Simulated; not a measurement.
```xyz
6
Lattice="4.1318 0.0000 0.0000 0.0000 4.1318 0.0000 0.0000 0.0000 5.9091" Properties=species:S:1:pos:R:3 pbc="T T T"
La     2.0659     0.0000     4.2068
La     0.0000     2.0659     1.7023
O      0.0000     0.0000     2.9545
O      2.0659     2.0659     2.9545
F      2.0659     2.0659     0.0000
F      0.0000     0.0000     0.0000
```

No spin polarisation.

Method: Kohn–Sham DFT with the PBEsol functional, run with PAW and 420 eV plane waves, no spin-orbit coupling. Settings: 8×8×6 k-points, 0.05 eV Fermi–Dirac smearing.

Problem. Predict the band gap, smallest direct gap, space group and pressure.

Solution. 
* **Band gap**: 4.51 eV
* **Smallest direct gap**: 4.59 eV
* **Space group**: P4/nmm (No. 129)
* **Pressure (mean of the normal stresses, compression positive)**: -6.68 GPa

The cells carry an imposed strain or load. Stability against distortions was not tested. The cell was made from LaOF (space group P4/nmm, No. 129; a cell from a computed database, its experimental status unchecked) by this change: isotropic strain +2.27 %.
